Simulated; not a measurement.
The starting structures come from a database of crystals and need not be the phases stable at ambient conditions.

**Evanescent states of KZn$_{2}$BCl$_{2}$O$_{3}$ (R32, not sure to be the ambient phase, 9 atoms a cell, 21.8 Å³ an atom, -2 GPa at this level) along the normal of (101)**

All values below come from r2SCAN (plane waves, PAW).

No gap correction and no spin-orbit coupling.

Energies count from the valence-band top; κ is the least over a 6×4 mesh across the current.

| E (eV) | κ (1/Å) | where |
|---|---|---|
| 0.10 | 0.160 | off Γ |
| 0.30 | 0.263 | off Γ |
| 0.50 | 0.316 | off Γ |
| 0.70 | 0.339 | Γ |
| 0.90 | 0.355 | Γ |
| 1.10 | ? | Γ |
| 1.30 | ? | Γ |
| 1.50 | ? | Γ |
| 1.70 | ? | Γ |
| 1.90 | ? | Γ |
| 2.10 | ? | Γ |
| 2.30 | ? | Γ |
| 2.50 | ? | Γ |
| 2.70 | ? | Γ |
| 2.90 | ? | Γ |
| 3.10 | ? | Γ |
| 3.30 | 0.308 | Γ |
| 3.50 | 0.280 | Γ |
| 3.70 | 0.245 | Γ |
| 3.90 | 0.199 | Γ |
| 4.10 | 0.128 | Γ |

**Question.** Complete the blanks.

**Answer.** 
- 1.10, κ (1/Å): 0.368
- 1.30, κ (1/Å): 0.377
- 1.50, κ (1/Å): 0.383
- 1.70, κ (1/Å): 0.386
- 1.90, κ (1/Å): 0.387
- 2.10, κ (1/Å): 0.385
- 2.30, κ (1/Å): 0.380
- 2.50, κ (1/Å): 0.373
- 2.70, κ (1/Å): 0.362
- 2.90, κ (1/Å): 0.348
- 3.10, κ (1/Å): 0.330
